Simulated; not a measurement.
**Fault energy of cubic AlP on sliding a {111} shuffle plane along <110>**

Cell of 6 layers at fixed height, atoms free along the normal alone. Materials are held in the type named, stable or not.

Method: PBE (plane waves to 420 eV, PAW). Scalar-relativistic, without spin–orbit coupling; PBE gaps are too small against experiment.

```json
[
 {"slide (a/2<110>)": "0.1", "γ (mJ/m²)": "79"},
 {"slide (a/2<110>)": "0.2", "γ (mJ/m²)": "315"},
 {"slide (a/2<110>)": "0.3", "γ (mJ/m²)": "680"},
 {"slide (a/2<110>)": "0.4", "γ (mJ/m²)": "1067"}
]
```
